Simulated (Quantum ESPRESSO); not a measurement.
**Equation of state of wurtzite CdS (space group 186): energy against volume (Quantum ESPRESSO, PBEsol)**

```xyz
4
Lattice="4.0198 0.0000 0.0000 -2.0099 3.4812 0.0000 0.0000 0.0000 6.5249" Properties=species:S:1:pos:R:3 pbc="T T T"
Cd     0.0000     2.3208     0.0000
Cd     2.0099     1.1604     3.2624
S      0.0000     2.3208     2.4599
S      2.0099     1.1604     5.7223
```

Computed with PBEsol, GBRV 1.5 ultrasoft (PBESOL) pseudopotentials (plane waves; Quantum ESPRESSO 7.5). Settings: ecutwfc = 52 Ry; ecutrho = 260 Ry; occupations = smearing; smearing = fermi-dirac; degauss = 0.000734986 Ry; potentials = {Cd: cd_pbesol_v1.uspp.F.UPF, S: s_pbesol_v1.4.uspp.F.UPF}; K_POINTS = automatic 9 9 5 0 0 0; conv_thr = 1e-10 Ry. The cell above is the first row's. The rows scale it uniformly. In all rows fractional positions and the k mesh are held. E is the free energy at the stated smearing, counted from the lowest row.

```
V (Å^3/atom)  E (meV/atom)
------------  ------------
22.827               36.40
23.323               19.87
23.820                8.65
24.316                2.22
24.812                0.00
25.308                1.63
25.805                6.62
26.301               14.68
26.797                   ?
```

The 8 complete rows are fitted with the third-order Birch-Murnaghan form, a cubic in V^(-2/3), E against V. With u = V^(-2/3) - 0.118, the rows have u = 0.006270, 0.004502, 0.002792, 0.001144, -0.000449, -0.001990, -0.003485, -0.004929. Least squares gives E = 0.234 + 838.6·u + 774074·u² + 1926803·u³. Residuals (row less fit): 0.002, -0.004, -0.001, 0.011, -0.013, 0.015, -0.011, 0.004; standard error 0.013 (degrees of freedom: 4). Its minimum lies at u = -0.000543, so V0 = (0.117457)^(-3/2) = 24.84. There d²E/du² = 1542000 and d³E/du³ = 1.156e7, so B0 = (4/9) × 24.84^(-7/3) × 1542000 × 0.160218 = 61.0 GPa (the last factor turns the table's units into GPa), and B0' = 4 + (2/3) × 0.117457 × (1.156e7)/1542000 = 4.6. The program's pressures in the fitted runs (not shown) pass through zero at V = 24.61, 0.92 % from this V0.

### Question
Estimate the missing E (V = 26.797); what did the run itself give?

### Answer
u = -0.006328, so E = 0.234 + 838.6 × (-0.006328) + 774074 × (-0.006328)² + 1926803 × (-0.006328)³ = 25.436 meV/atom. The calculation gives 25.45 meV/atom, 0.014 meV/atom above the prediction (under 0.05 % of the range of E in the table). The row lies outside the fitted rows, so this is an extrapolation. From the scatter of the fitted rows alone, a prediction at this place has a standard error of 0.031 meV/atom, so the miss is 0.4 times that.

Carrying the step between the two nearest rows on in a straight line would have given 22.74, off by 2.71; series whose last step already gives the withheld value aren't shown. The scan was laid around a cell of about the measured size, scaled by a guess for this functional; axis ratios and inner coordinates come from that cell. The runs keep the symmetry of the cell, so they don't test it for distortions. The shape of the cell and the inner coordinates aren't relaxed, so V0 and B0 belong to this uniform scaling; a relaxed crystal lies no higher in energy and is usually softer. Cutoffs and mesh are single choices, not tested for convergence of this quantity. Series with a scatter that would blur these digits, or in which a gap closes, are not shown. Nor are scans whose minimum lies at an end fitted in this form.
